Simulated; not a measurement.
Base system: SnPbO₃ in the cubic perovskite structure (space group Pm-3m, No. 221; a = 4.072 Å; a cell from a computed database, its experimental status unchecked). Axes: x, y, z lie along the cube axes.

It is then changed as follows: uniaxial stress, 2 GPa compression along z, with the cell and atoms free to relax against it.

Levels (PAW): PBEsol (420 eV, no spin-orbit coupling); PBEsol+SOC (420 eV, with spin-orbit coupling).

The geometry is relaxed with PBEsol.

* **PBEsol lowest conduction level above the VBM at special points**: Γ 1.45 eV; Z 2.68 eV; X 2.74 eV; R 4.69 eV
* **PBEsol smallest direct gap**: 2.55 eV
* **PBEsol pressure**: 0.67 GPa

With PBEsol+SOC at the same geometry, the lowest conduction level above the VBM at special points goes from Γ 1.45 eV; Z 2.68 eV; X 2.74 eV; R 4.69 eV to Γ 1.46 eV; Z 2.36 eV; X 2.42 eV; R 3.53 eV; the smallest direct gap shrinks by 0.042 eV, from 2.55 eV to 2.50 eV; the pressure falls by 0.10 GPa (0.67 GPa → 0.57 GPa).

Single points use the geometry relaxed with PBEsol. The spin-orbit shifts are approximate. With Pb present, leaving out spin-orbit coupling can change the band edges. Load acts through the strain it causes; cell and atoms are relaxed under it. Beyond what the load breaks, stability against distortions was not tested. Many cubic perovskites are stable only at high temperature; tilts and polar distortions were not tested. Labels are those of the standard path for the cell's own space group.
